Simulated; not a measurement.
Take PbTiO3 in the cubic perovskite structure (space group Pm-3m, No. 221; a = 3.9664 Å) as the base. Axes: x, y, z lie along the cube axes.

Levels (PAW): PBE (420 eV, spin-orbit coupling left out); HSE06 (420 eV, no spin-orbit coupling).

Its gap is 1.66 eV with PBE and 2.76 eV with HSE06.

Perturbation: a pure shear with ε_xz = ε_zx = 0.0249, atoms relaxed at fixed cell.

With PBE the gap becomes 1.55 eV.

If the HSE06 correction stayed the same, what would the HSE06 gap be, and what does the HSE06 run give?

A rigid correction of +1.10 eV gives 2.65 eV. The HSE06 run gives 2.63 eV, so the two effects roughly add.

Single points use the geometry relaxed with PBE. HSE06 was sampled on its mesh, a few special points and the semilocal edge points, so its gap is an upper bound. Spin-orbit coupling, missing from the scalar runs, can matter with Pb. The cells carry an imposed strain or load. Stability against distortions was not tested. All final runs are without spin polarisation. Many cubic perovskites are stable only at high temperature; tilts and polar distortions were not tested. This is not the structure that PbTiO3 has at room temperature and ambient pressure.
